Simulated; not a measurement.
## BN, thickness series

Base system: BN in the wurtzite structure (space group P6_3mc, No. 186; a = 2.5440 Å, c = 4.2077 Å). Axes: x lies along a and z along c of the hexagonal cell.

Free-standing slabs (4 atom(s) a layer) normal to the y axis with 15 Å of vacuum; in-plane cell held at bulk wurtzite, atoms relaxed. The slabs of 1 to 3 layers didn't stay wurtzite: they flattened into graphite-like BN sheets with three neighbours per atom, strained by the held cell. The slab of 4 layers stayed wurtzite-like, so its row isn't a continuation of the thinner ones.

All numbers come from r2SCAN, PAW, 500 eV (scalar-relativistic without spin-orbit coupling).

| case | band gap | thickness between the outermost nuclei | shortest interatomic distance |
|---|---|---|---|
| base | 5.75 eV | – | 1.561 Å |
| 1 layer | 5.22 eV | – | 1.417 Å |
| 2 layers | 5.03 eV | 3.44 Å | 1.417 Å |
| 3 layers | 4.96 eV | 6.86 Å | 1.417 Å |
| 4 layers | 4.29 eV | 7.24 Å | 1.389 Å |

Stability against distortions was not tested.
